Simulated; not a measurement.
Consider CdS in the zinc blende structure (space group F-43m, No. 216; a = 5.824 Å).

Modification: Ag replaces 50.0 % of the Cd, ordered in a cell of 8 atoms (starting symmetry Pmn2_1) and fully relaxed.

The other end (x = 1) is AgS in the zinc blende structure (space group F-43m, No. 216; a hypothetical phase, not in the database extracts checked): 21.75 Å³/atom, gap zero; this end may not be an ambient phase.

Levels (PAW): PBEsol (420 eV, no spin-orbit coupling); r2SCAN (500 eV, without spin-orbit coupling).

The geometry is relaxed with PBEsol.

- PBEsol pressure: 0.0 GPa

How does going to r2SCAN change the pressure?

The pressure goes from zero to 2.2 GPa.

Single points use the geometry relaxed with PBEsol. Their cutoffs differ, which shifts pressures a little. Each cell is one ordered arrangement of few atoms, which overstates ordering effects compared with a random alloy. No phonon test of stability was made. The final runs are not spin-polarised. An odd electron count without spin: AgS.
